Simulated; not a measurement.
A run: Ag with a change (biaxial strain −2.50 %, plane normal [001], relaxed out of plane); PBE (PAW; 420 eV plane waves; scalar-relativistic without spin-orbit coupling).

Input:

Input:
```yaml
crystal:
  lattice:
    - [2.8599778675, 0, 0]
    - [0, 2.8599778675, 0]
    - [1.4299889337, -1.4299889337, 2.1000908881]
  atoms:
    - { symbol: Ag, position: [0, 0, 0] }
basis: { ecutwfc: 420, ecutrho_ratio: 4, xc_grid: 2, fft_grid_basis: typed }
kpoints: { mp_grid: { grid: [27, 27, 27] } }
hamiltonian:
  xc: pbe
  dispersion: none
  pseudopotentials: { kind: paw }
scf: { occupations: { method: fermi_dirac, width: 0.1 } }
relax: { f_tol: 0.005, max_steps: 50, cell: { stress_tol: 0.01, fix: [a, b, gamma] } }
output: { forces: true, stress: true }
checkpoint: { write: state.ck, write_every: 1000 }
```

Output (explanatory and most iteration lines left out):

```
Relaxation: its limit of steps is 50 (relax.max_steps)
Pseudopotential: Ag, paw, valence charge 19
Crystal: 1 atoms, lattice volume = 17.178 Å³
Basis set: ecut = 420 eV, 331 PW (Γ), exchange–correlation on 40×40×40 points (8 copies of the dense FFT grid, shifted against one another)
Bands: 14, of which v1, the nominal top of the filled ones, is band 10 counted from 1 (9 counted from 0)
Symmetry: 16 space group operations
Space group: I4/mmm (ITA 139), of the structure as read, at distance tolerance 2.6e-5 Å
k-points: 1470 of 19683
Functional: x = pbe(κ = 0.804, μ = 0.2195149727645171), c = pbe(β = 0.06672455060314922)
SCF iter   1: F=—  HF=-7590.547990 eV  |F-HF|=—  |Δ(HF+E_count)|=         —  Δρ=8.23e-4  dr2=1.46e-5  ethr=1.77e-3  ⟨swp⟩=4.7  Hψ=103530  notcnv=0
SCF iter   2: F=—  HF=-7590.548172 eV  |F-HF|=—  |Δ(HF+E_count)|=   1.82e-4  Δρ=4.66e-4  dr2=5.40e-6  ethr=7.70e-8  ⟨swp⟩=2.2  Hψ=46781  notcnv=0
SCF 1 converged in 6 iterations: F = -7590.548213 eV  dr2 = 1.88e-9
relax step   1: F+E_penalty+E_count = -7590.54821294 eV  Δ(F+E_penalty+E_count) = +0.000e0 eV  max|allowed force component| = 0.000e0 eV/Å  Δτ_max = 0.0000 Å  P = +3.924 GPa  Ω = 17.178 Å³  fix = [a, b, gamma]  reactions: a +4.396, b +4.396 GPa  (6 SCF iters, dr2 threshold 1.00e-7 eV, accepted)
[... steps on the carried basis left out ...]
relax step   5: F+E_penalty+E_count = -7590.55188466 eV  Δ(F+E_penalty+E_count) = -1.447e-6 eV  max|allowed force component| = 0.000e0 eV/Å  Δτ_max = 0.0000 Å  P = +1.541 GPa  Ω = 17.582 Å³  energy of the carried Pulay correction = +1.233e-6 eV  fix = [a, b, gamma]  reactions: a +2.312, b +2.312 GPa  (3 SCF iters, dr2 threshold 1.18e-9 eV, accepted)
Crystal: 1 atoms, lattice volume = 17.582 Å³
SCF iter   1: F=—  HF=-7590.551883 eV  |F-HF|=—  |Δ(HF+E_count)|=         —  Δρ=3.28e-6  dr2=8.93e-10  ethr=3.25e-9  ⟨swp⟩=3.1  Hψ=161496  notcnv=0
SCF iter   2: F=—  HF=-7590.551883 eV  |F-HF|=—  |Δ(HF+E_count)|=   7.43e-7  Δρ=1.49e-6  dr2=1.65e-10  ethr=4.70e-12  ⟨swp⟩=2.4  Hψ=33751  notcnv=0
SCF 6 converged in 5 iterations: F = -7590.551883 eV  dr2 = 9.97e-15
SCF converged after 5 iterations
Free energy (F): -7590.551883 eV
Internal energy: -7590.542885 eV  (E = F + TS)
E sigma→0 (E₀):  -7590.547384 eV
Entropy (-TS):   -0.008998 eV (-8.998 meV/atom)
Fermi energy:    16.712481 eV
--- Forces (eV/Å), atoms counted from 1 ---
  atom   1  Ag     0.00000000    -0.00000000     0.00000000
--- Stress (GPa, compression-positive) ---
        2.312233       0.000000       0.000000
        0.000000       2.312233      -0.000000
        0.000000      -0.000000      -0.000927
  P = ⅓ Tr σ = 1.5412 GPa (15.412 kbar)
--- Relaxed structure (4 steps of the walk, 4 accepted, 2 SCFs on fresh bases) ---
  cell:  # Å, volume = 17.5815 Å³
    - [2.8599778675, 2.026639139625316e-22, 3.404578445944622e-11]
    - [2.026640180005578e-22, 2.8599778675, -3.4045793199042606e-11]
    - [1.4299889337244123, -1.4299889337244123, 2.149468653951227]
  atoms:
    - { symbol: Ag, position: [0.0, 0.0, 0.0] }
```

Whether these cells are dynamically stable was not tested. The cell was made from Ag in the fcc (Cu type) structure (space group Fm-3m, No. 225) by this change: biaxial strain −2.50 %, plane normal [001], relaxed out of plane.
